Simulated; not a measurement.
Effective masses and thermopower of Si under load (space group Imma)

Given:

```xyz
2
Lattice="-0.0163 2.7028 2.7280 2.7028 -0.0163 2.7280 2.6865 2.6865 0.0000" Properties=species:S:1:pos:R:3 pbc="T T T"
Si     0.0000     0.0000    -0.0045
Si     1.3432     1.3432     1.3685
```

Level of theory: r2SCAN with spin-orbit coupling, rigid bands (plane waves, PAW). Condition of this run: uniaxial stress along [110] of 1.8 GPa (compression positive) (the target of the relaxation). How the cell was made: cell and atoms relaxed with PBEsol, then loaded as said.

```json
{
 "band_gap": "0.63 eV",
 "electron conductivity mass (300 K, dilute)": "0.33 (x), 0.33 (y), 0.21 (z) mₑ",
 "hole conductivity mass (300 K, dilute)": "0.26 (x), 0.26 (y), 0.32 (z) mₑ",
 "effective density of states N_c (300 K)": "2.0e19 cm⁻³",
 "effective density of states N_v (300 K)": "7.4e18 cm⁻³",
 "density_of_states_mass_electrons": "0.86 mₑ",
 "density_of_states_mass_holes": "0.44 mₑ",
 "Seebeck coefficient, n-type 1e19 cm⁻³, 300 K": "-288 μV/K",
 "best n-type power factor at 300 K for τ = 10 fs (best of x, y and z; densities from 1e16 to 1e21 cm⁻³ tried, whether or not they can be reached)": "16.3 μW/(cm·K²) at 3e20 cm⁻³",
 "Seebeck coefficient, p-type 1e19 cm⁻³, 300 K": "242 μV/K",
 "best p-type power factor at 300 K for τ = 10 fs (best of x, y and z; densities from 1e16 to 1e21 cm⁻³ tried, whether or not they can be reached)": "14.5 μW/(cm·K²) at 1e20 cm⁻³"
}
```

x, y and z are the cubic axes, not the principal axes under this load: the masses come from the diagonal of the conductivity tensor alone. For holes its xy term is nearly as large as xx, so holes are much lighter along [110], the stress axis, than along [1-10].

Rigid bands; masses and Seebeck coefficients take one relaxation time τ for all states and one kind of carrier; polarons and phonon drag are left out. Geometry: cell and atoms relaxed with PBEsol.
